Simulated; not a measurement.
Structure of amorphous Ti₁₀Si₁₂O₄₄ (periodic cell): The frame is taken from the quench, at a set temperature of 300 K (mean kinetic temperature of the stretch 343 K), run with the CHGNet potential and a short-range wall. O atoms were pushed apart under 1.9 Å during the dynamics, to hinder bonds among them. The volume is set by the preparation, not predicted. It is a model cell: composition and starting density were chosen by hand, and all elements were melted together. The stretch lasted under a few ps.

```
Ti5O22Si6
1.0
    9.58455     0.00000     0.00000
    0.00000     9.58455     0.00000
    0.00000     0.00000     9.58455
Ti Si O
10 12 44
Direct
  0.06764   0.06693   0.46878
  0.32481   0.67797   0.12697
  0.97641   0.67791   0.11299
  0.33395   0.89236   0.84566
  0.79704   0.08402   0.82234
  0.39829   0.46103   0.58413
  0.54746   0.81164   0.55468
  0.64320   0.53645   0.33582
  0.79349   0.30917   0.18923
  0.45208   0.33671   0.02082
  0.66282   0.02075   0.09664
  0.01484   0.33172   0.93063
  0.98373   0.80113   0.80171
  0.73136   0.08415   0.53794
  0.60217   0.51525   0.79394
  0.48917   0.07308   0.35130
  0.23558   0.23706   0.27113
  0.11303   0.76962   0.34895
  0.65687   0.68662   0.08217
  0.90696   0.51429   0.68304
  0.23649   0.20833   0.74899
  0.10589   0.48159   0.46652
  0.30299   0.07562   0.83956
  0.95580   0.35779   0.08979
  0.95084   0.17877   0.89489
  0.00770   0.83256   0.22327
  0.18332   0.30688   0.87858
  0.96459   0.45152   0.82610
  0.95214   0.67857   0.68779
  0.04103   0.62769   0.38991
  0.35454   0.17495   0.37348
  0.79161   0.39849   0.34820
  0.27870   0.74624   0.29928
  0.49103   0.59522   0.68296
  0.16019   0.37308   0.34256
  0.61529   0.15252   0.42558
  0.92430   0.75482   0.95487
  0.73838   0.49091   0.69367
  0.88427   0.93720   0.77009
  0.11129   0.11868   0.28783
  0.46120   0.86490   0.71497
  0.34798   0.29108   0.65632
  0.69353   0.85037   0.08668
  0.46413   0.91485   0.42818
  0.74359   0.17855   0.68051
  0.68302   0.93198   0.58780
  0.88403   0.08473   0.46262
  0.51477   0.03315   0.18920
  0.66826   0.67986   0.45375
  0.14272   0.61664   0.10325
  0.22453   0.53808   0.56742
  0.38405   0.50785   0.04261
  0.62926   0.07933   0.94344
  0.10482   0.87935   0.48334
  0.48406   0.45474   0.41183
  0.53024   0.36854   0.83301
  0.15112   0.82864   0.80530
  0.63475   0.61292   0.92903
  0.38858   0.81858   0.01277
  0.30239   0.25547   0.12288
  0.78794   0.60553   0.15789
  0.96572   0.42265   0.55085
  0.78852   0.11065   0.17019
  0.61080   0.33963   0.13689
  0.53223   0.64663   0.19352
  0.12582   0.13353   0.64703
```

Level of theory: PBE, scalar-relativistic without spin-orbit coupling (plane waves to 420 eV, PAW). Sampling: the zone centre alone; Fermi-Dirac width 0.02 eV; no spin polarisation.

Q: What static pressure (without the ions' kinetic part) does the frame have on this sampling and cutoff?

A: 2.71 GPa

Q: Give the DFT forces beside those of the CHGNet potential, and the mean absolute difference of the components.

A: 
| atom | Fx | Fy | Fz | Fx CHGNet | Fy CHGNet | Fz CHGNet |
|---|---|---|---|---|---|---|
| Ti1 | 0.75 | -0.68 | 0.52 | 0.91 | -0.51 | 0.38 |
| Ti2 | 1.65 | -0.08 | -0.34 | 1.55 | -0.08 | -0.25 |
| Ti3 | -2.70 | 1.04 | 1.33 | -2.49 | 0.84 | 1.44 |
| Ti4 | -1.71 | 0.13 | -0.35 | -1.67 | 0.21 | -0.26 |
| Ti5 | 0.18 | 1.62 | 4.13 | 0.08 | 1.65 | 4.18 |
| Ti6 | -0.37 | -1.17 | -0.95 | -0.09 | -1.01 | -0.91 |
| Ti7 | 0.40 | -0.96 | -0.25 | 0.00 | -1.38 | -0.09 |
| Ti8 | -0.09 | 0.89 | 0.68 | 0.07 | 0.62 | 0.28 |
| Ti9 | 0.22 | -1.55 | -1.00 | 0.65 | -1.33 | -0.78 |
| Ti10 | -0.60 | 1.45 | 0.34 | -0.39 | 1.06 | 0.32 |
| Si11 | -0.72 | -0.85 | 1.44 | -0.63 | -0.68 | 1.01 |
| Si12 | 0.92 | -1.61 | -0.20 | 0.95 | -1.51 | -0.07 |
| Si13 | 0.82 | -0.16 | -0.23 | 0.64 | 0.07 | -0.18 |
| Si14 | 0.05 | 1.34 | -1.66 | -0.02 | 1.21 | -1.40 |
| Si15 | 0.55 | 0.61 | 0.00 | 0.50 | 0.33 | -0.36 |
| Si16 | -1.49 | -1.46 | 0.01 | -1.54 | -1.43 | -0.04 |
| Si17 | -1.26 | -0.72 | 0.61 | -1.52 | -0.69 | 0.90 |
| Si18 | 0.91 | 2.99 | 0.02 | 0.84 | 2.75 | 0.08 |
| Si19 | 0.01 | 0.00 | -0.40 | 0.05 | 0.02 | -0.33 |
| Si20 | -0.88 | 0.24 | 0.31 | -0.93 | 0.11 | 0.25 |
| Si21 | -0.19 | -1.63 | 1.22 | -0.05 | -1.56 | 1.26 |
| Si22 | -2.15 | 0.23 | -2.38 | -2.14 | 0.11 | -2.41 |
| O23 | 0.62 | 0.88 | 0.03 | 0.57 | 0.60 | -0.02 |
| O24 | 0.59 | 0.81 | -0.51 | 0.38 | 0.64 | -0.48 |
| O25 | -1.71 | -0.62 | -0.46 | -1.59 | -0.67 | -0.47 |
| O26 | 0.77 | -0.97 | 0.31 | 0.60 | -0.70 | 0.33 |
| O27 | -1.06 | 0.95 | 0.30 | -1.07 | 1.09 | 0.44 |
| O28 | 0.20 | 0.22 | 1.01 | 0.23 | 0.24 | 0.87 |
| O29 | -0.41 | -0.26 | -0.47 | -0.38 | -0.27 | -0.47 |
| O30 | -0.27 | -3.16 | 0.49 | -0.21 | -3.09 | 0.56 |
| O31 | 0.90 | -0.64 | 0.65 | 0.97 | -0.67 | 0.68 |
| O32 | -0.88 | 0.53 | 0.31 | -0.86 | 0.39 | 0.16 |
| O33 | -1.01 | 0.15 | 0.47 | -1.00 | 0.10 | 0.33 |
| O34 | 0.54 | 0.07 | 0.41 | 0.39 | 0.28 | 0.50 |
| O35 | -0.12 | 1.35 | 1.33 | -0.02 | 1.34 | 1.22 |
| O36 | 1.78 | -0.29 | 1.58 | 1.82 | -0.25 | 1.50 |
| O37 | 0.32 | -0.04 | -1.02 | 0.33 | -0.05 | -1.04 |
| O38 | -0.09 | 0.29 | 0.06 | 0.00 | 0.38 | 0.03 |
| O39 | 1.27 | -2.14 | -0.80 | 1.37 | -2.34 | -0.83 |
| O40 | 0.14 | 0.15 | 0.55 | 0.21 | 0.11 | 0.42 |
| O41 | -0.46 | -0.48 | 0.27 | -0.26 | -0.44 | 0.20 |
| O42 | 0.52 | 0.71 | -0.93 | 0.53 | 0.82 | -0.72 |
| O43 | -0.09 | 0.93 | -0.18 | -0.10 | 0.84 | -0.14 |
| O44 | -0.30 | 1.46 | -0.72 | -0.36 | 1.60 | -0.88 |
| O45 | -0.84 | 1.19 | -2.33 | -0.81 | 1.27 | -2.44 |
| O46 | 0.89 | 0.12 | -0.03 | 1.24 | 0.36 | 0.02 |
| O47 | -1.10 | 0.00 | 0.33 | -1.11 | -0.05 | 0.36 |
| O48 | 0.81 | 0.46 | -0.22 | 0.77 | 0.44 | -0.13 |
| O49 | -0.54 | -0.93 | -0.36 | -0.42 | -0.67 | -0.27 |
| O50 | 1.65 | -1.09 | -0.81 | 1.38 | -1.02 | -0.89 |
| O51 | 1.14 | 0.06 | 0.51 | 0.94 | 0.05 | 0.60 |
| O52 | 0.28 | -1.29 | -0.41 | 0.10 | -1.09 | -0.39 |
| O53 | 1.16 | 0.11 | -1.34 | 1.01 | 0.02 | -1.19 |
| O54 | 0.20 | 0.25 | -0.83 | 0.13 | 0.26 | -0.88 |
| O55 | 0.00 | 0.20 | 0.90 | 0.06 | 0.15 | 0.74 |
| O56 | -0.04 | -0.10 | 1.29 | -0.17 | -0.08 | 1.35 |
| O57 | 0.35 | 0.05 | 0.23 | 0.10 | -0.06 | 0.25 |
| O58 | 0.14 | 0.58 | -0.19 | 0.10 | 0.55 | -0.13 |
| O59 | -0.70 | -0.62 | 0.34 | -0.58 | -0.45 | 0.29 |
| O60 | 0.94 | 0.24 | -1.26 | 0.99 | 0.34 | -1.42 |
| O61 | -0.03 | -0.51 | 0.49 | 0.19 | -0.36 | 0.49 |
| O62 | 1.31 | 0.68 | 0.17 | 1.25 | 0.69 | 0.32 |
| O63 | -0.35 | 0.31 | 0.04 | -0.36 | 0.25 | 0.06 |
| O64 | -0.37 | 0.55 | -0.56 | -0.77 | 0.45 | -0.63 |
| O65 | 0.34 | 0.05 | 0.32 | 0.27 | 0.01 | 0.29 |
| O66 | -0.78 | 0.14 | -1.79 | -0.65 | 0.17 | -1.58 |
(forces in eV/Å)
Mean absolute difference 0.111 eV/Å against an r.m.s. DFT component of 0.96 eV/Å.
